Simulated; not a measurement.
## NaF, element substitutions

The parent structure is NaF in the rock salt structure (space group Fm-3m, No. 225; a = 4.702 Å).

Each row replaces one element on all its sites; cell and atoms are relaxed.

Method: Kohn–Sham DFT with the PBE functional, run with PAW and 420 eV plane waves, spin-orbit coupling left out.

```tsv
variant	band gap	electron mass	density
base	6.09 eV	0.56 mₑ (at Γ)	2.68 g/cm³
F → Cl	4.99 eV	0.40 mₑ (at Γ)	2.10 g/cm³
Na → Li	8.83 eV	0.86 mₑ (at Γ)	2.56 g/cm³
Na → H	2.80 eV	0.23 mₑ (at Γ)	3.12 g/cm³
F → I	3.58 eV	0.27 mₑ (at Γ)	3.58 g/cm³
```

Spin-orbit coupling, missing from the scalar runs, can matter with I. Effective masses come from finite differences of ±0.01 Å⁻¹. Whether these cells are dynamically stable was not tested. As relaxed here, HF is a hypothetical phase, not in the database extracts checked.
